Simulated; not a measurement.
Base system: Ti in the hcp (Mg type) structure (space group P6_3/mmc, No. 194; a = 2.940 Å, c = 4.654 Å; relaxed with 0.1 eV smearing). Axes: x lies along a and z along c of the hexagonal cell.

All numbers come from PBE, spin-orbit coupling left out.

Base values:

| Property | Result |
|---|---|
| Pressure | 0.0 GPa |

Modification: uniaxial strain ε_xx = −1.00 %, all other strain components held at zero; the atoms relax in the strained cell.

Question: How does this affect the pressure?

Answer: The pressure (mean of the normal stresses, compression positive) goes from zero to 1.1 GPa.

Question: How does this affect the largest internal atomic displacement?

Answer: The largest internal atomic displacement amounts to 0.011 Å.

Stability against distortions was not tested. All final runs are without spin polarisation.
